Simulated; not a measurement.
Base system: KF in the rock salt structure (space group Fm-3m, No. 225; a = 5.421 Å). Axes: x, y, z lie along the cube axes.

Structures relaxed with DFT with PBE, PAW potentials and a 420 eV plane-wave cutoff, no spin-orbit coupling.

Base:

Simulated powder pattern, Cu Kα, λ = 1.54184 Å (kinematic, ideal powder, no thermal factors, no anomalous dispersion; the 10 strongest lines at most, above 2 %, up to 2θ = 90°):

| 2θ (°) | I/Imax (%) | hkl |
|---|---|---|
| 28.52 | 23 | (111) |
| 33.05 | 100 | (200) |
| 47.44 | 62 | (220) |
| 56.29 | 9.4 | (311) |
| 59.03 | 19 | (222) |
| 69.34 | 8.0 | (400) |
| 76.62 | 4.0 | (331) |
| 78.99 | 21 | (420) |
| 88.33 | 16 | (422) |

After one change:

Simulated powder pattern, Cu Kα, λ = 1.54184 Å (kinematic, ideal powder, no thermal factors, no anomalous dispersion; the 10 strongest lines at most, above 2 %, up to 2θ = 90°):

```tsv
2θ (°)	I/Imax (%)
28.36	12
28.69	11
33.05	100
47.01	11
47.44	41
47.87	10
58.66	9.7
59.41	9.3
69.35	8.0
79.00	14
```

Q: Name the change that was made.
(A) tensor shear ε_xy = +0.29 %
(B) tensor shear ε_xy = +0.86 %
(C) tensor shear ε_xy = +1.14 %
(D) tensor shear ε_xy = +2.00 %

A: B, tensor shear ε_xy = +0.86 %. Its volume per atom is 19.91 Å³ against 19.91 Å³, and its space group is Immm (No. 71).

The cells carry an imposed strain or load. Whether these cells are dynamically stable was not tested.
